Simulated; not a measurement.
Levels about the gap of amorphous zirconia (Zr20O40) (60 atoms in a cell of 714 Å³, 5.73 g/cm³; zone centre alone, so wide bands show as single levels with stretches between that a denser mesh fills), at the geometry that PBE relaxed, where it gives 0.0 GPa on a denser mesh. The participation number counts the atoms over which a state spreads; weights are charges in smoothed Voronoi cells. The levels come from a single point, so bond lengths are those of that geometry. Method of the levels: PBE, scalar-relativistic without spin-orbit coupling. Sampling: the zone centre alone; Fermi-Dirac width 0.02 eV; no spin polarisation. At PBE the levels at the filled edge of the gap are localised (band-tail or defect states).

Preparation: random packing, a CHGNet melt and quench, and a DFT relaxation. O atoms were pushed apart under 1.9 Å during the dynamics, to hinder bonds among them. It is the lowest in DFT energy of 2 quenches. It is a model cell: composition and starting density were chosen by hand, and all elements were melted together. No dispersion term was used. Its density started from a set value of 5.69 and ended at 5.73 g/cm³. Cooling (nominally 240 K/ps over its main leg) ran many orders faster than in experiment, which tends to leave more defects and strain. Values belong to this one cell and scatter from quench to quench. The volume was free in the relaxation, at fixed shape. Stress components on the final sampling reach 3.4 GPa. On a 2×2×2 Γ-centred mesh force components of up to 0.13 eV/Å stay, since the relaxation ran on the zone centre alone.

```tsv
E - E(highest filled), eV	filling	participation number	largest on	weight O	weight Zr
-0.47	filled	22.3	O, 3 neighbours	0.94	0.06
-0.43	filled	16.9	O, 3 neighbours	0.95	0.05
-0.38	filled	18.5	O, 3 neighbours	0.94	0.06
-0.21	filled	26.6	O, 3 neighbours	0.94	0.06
-0.15	filled	9.0	O, 3 neighbours	0.94	0.06
-0.08	filled	14.6	O, 3 neighbours	0.94	0.06
0.00	filled	10.5	O, 4 neighbours	0.95	0.05
3.36	empty	18.2	Zr, 7 neighbours	0.35	0.65
3.44	empty	28.2	Zr, 8 neighbours	0.34	0.66
3.48	empty	29.1	Zr, 7 neighbours	0.36	0.64
3.63	empty	15.4	Zr, 7 neighbours	0.33	0.67
3.69	empty	20.9	Zr, 7 neighbours	0.34	0.66
3.74	empty	14.9	Zr, 6 neighbours	0.30	0.70
3.82	empty	25.5	Zr, 7 neighbours	0.32	0.68
```

Most localised among these is the filled level at -0.15 eV, on a O atom, which has 3 neighbours (Zr 2.05 Å, Zr 2.11 Å, Zr 2.33 Å).
